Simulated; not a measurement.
CsSnI3: response to strain

The reference is CsSnI3 in the cubic perovskite structure (space group Pm-3m, No. 221; a = 6.271 Å). Axes: x, y, z lie along the cube axes.

Strains are applied to the cell and any free atomic positions relax; under biaxial strain the out-of-plane vector relaxes too.

Method: PBE, PAW, 420 eV (scalar-relativistic without spin-orbit coupling).

| biaxial strain, plane normal [001], relaxed out of plane (%) | band gap (eV) |
|---|---|
| 0 | 0.45 |
| 0.6 | ? |
| 1.2 | 0.52 |
| 1.8 | 0.54 |
| 2.4 | 0.57 |
| 3 | 0.59 |

Question: Fit E_g = E₀ + Dε (ε in %) to the rows shown and predict the withheld row.

Answer: Least squares on the printed values gives E₀ = 0.46 eV, D = 46.6 meV per % of strain (largest residual 0.01 eV); this predicts 0.48 eV, and the run gives 0.50 eV, 0.02 higher.

Spin-orbit coupling, missing from the scalar runs, can matter with I. No phonon test of stability was made. Many cubic perovskites are stable only at high temperature; tilts and polar distortions were not tested.
